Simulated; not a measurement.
Abridged output:

```
Pseudopotential: La, paw, valence charge 11
Pseudopotential: O, paw, valence charge 6
Pseudopotential: F, paw, valence charge 7
Crystal: 6 atoms, lattice volume = 93.678 Å³
Basis set: ecut = 500 eV, 2405 PW (Γ), exchange–correlation on 216×216×216 points (64 copies of the dense FFT grid, shifted against one another)
Bands: 30, of which v1, the nominal top of the filled ones, is band 24 counted from 1 (23 counted from 0)
Symmetry: 2 space group operations
k-points: 504 of 1000
Functional: x = r2scan, c = r2scan; τ floored in thin density (d = 2e-4 eV/Å³)
SCF iter   1: F=—  HF=-15299.818707 eV  |F-HF|=—  |Δ(HF+E_count)|=         —  Δρ=1.28e-2  dr2=1.87e-1  dr2_τ=2.09e-1  ethr=1.77e-3  ⟨swp⟩=6.3  Hψ=68924  notcnv=0
SCF iter   2: F=—  HF=-15299.960300 eV  |F-HF|=—  |Δ(HF+E_count)|=   1.42e-1  Δρ=5.66e-3  dr2=1.72e-2  dr2_τ=4.90e-3  ethr=3.89e-4  ⟨swp⟩=4.8  Hψ=36199  notcnv=0  defer=749
SCF 1 converged in 10 iterations: F = -15299.956243 eV  dr2 = 1.82e-11
SCF converged after 10 iterations
Free energy (F): -15299.956243 eV
Internal energy: -15299.956243 eV  (E = F + TS)
E sigma→0 (E₀):  -15299.956243 eV
Fermi energy:    10.636620 eV
--- Forces (eV/Å), atoms counted from 1 ---
  atom   1  La    -0.00000149     0.00205633     0.14237635
  atom   2  La     0.00000149    -0.00205633    -0.14237635
  atom   3  O      0.00090126    -0.00660156    -0.06729178
  atom   4  O     -0.00090126     0.00660156     0.06729178
  atom   5  F     -0.00071335     0.00915532    -0.05262503
  atom   6  F      0.00071335    -0.00915532     0.05262503
--- Stress (GPa, compression-positive) ---
        3.319021      -0.130589      -0.042543
       -0.130589       1.979027      -0.365310
       -0.042543      -0.365310       3.415047
  P = ⅓ Tr σ = 2.9044 GPa (29.044 kbar)
```

### Question
What was computed, and what are the main results?

### Answer
LaOF, 6 atoms in the cell, with DFT with r2SCAN, PAW potentials and a 500 eV plane-wave cutoff, scalar-relativistic without spin-orbit coupling. The last SCF converged to F = -15299.956243 eV, or -2549.9927 eV per atom, at a pressure of 2.90 GPa. The total energy compares only with runs of the same code, potentials and settings.

Single points use the geometry relaxed with PBEsol. The cells carry an imposed strain or load. Stability against distortions was not tested. The cell was made from LaOF (space group R-3m, No. 166) by this change: strain tensor (xx, yy, zz, yz, xz, xy) = (−0.24, +1.04, −0.39, +0.38, +0.03, +0.12) %.
